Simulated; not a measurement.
Functionals compared on the (110) surface of LaB6 in its 1x1 cell (cut with top plane 2 B, bottom plane 2 B), outermost plane spacing 1.17 Å in the ideal cut (one of several cuts of this face), with 4 B a cell over the bulk's ratio, in the program (plane waves, PAW). The structure was relaxed with PBE; the other rows are single points on it. Cutoff 420 eV (500 eV for r2SCAN).

Set-up: 25 atoms, B22La3, 10.0 Å thick at the start (thin: gaps and levels are the slab's own); mesh 9x7x1; 0.1 eV smearing; dipole correction on; all atoms relaxed; start symmetry kept, larger cells not searched; no spin, no spin-orbit, no U. These notes are the PBE run's.

| functional | work function of the top face (eV) | rough cost of the single point |
|---|---|---|
| PBE | 5.43 | – |
| LDA | 5.66 | around 50 core-seconds (rough) |
| PBEsol | 5.48 | about 50 core-seconds (a rough figure) |
| RPBE | 5.34 | about 70 core-seconds (a rough figure) |
| r2SCAN | 5.49 | around 2.0 core-minutes (rough) |

The program is a quantum-chemistry and plane-wave code.
